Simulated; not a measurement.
Base system: K in the bcc (W type) structure (space group Im-3m, No. 229; relaxed with 0.1 eV smearing).

```
CELL_PARAMETERS angstrom
     -2.60731     2.60731     2.60731
      2.60731    -2.60731     2.60731
      2.60731     2.60731    -2.60731
ATOMIC_POSITIONS crystal
  K  0.00000 0.00000 0.00000
```

Calculations: PBEsol, spin-orbit coupling left out.

Base values:

| Property | Value |
|---|---|
| Pressure | 0.0 GPa |

It is then changed as follows: every lattice vector is shortened by 1.00 %; the atoms relax in the strained cell.

### Question
What does the calculation give for the energy relative to the base after the change?

### Answer
The energy goes up by 0.9 meV/atom.

### Question
Predict the new pressure.

### Answer
The pressure rises from 0.01 GPa to 0.13 GPa.

Whether these cells are dynamically stable was not tested.
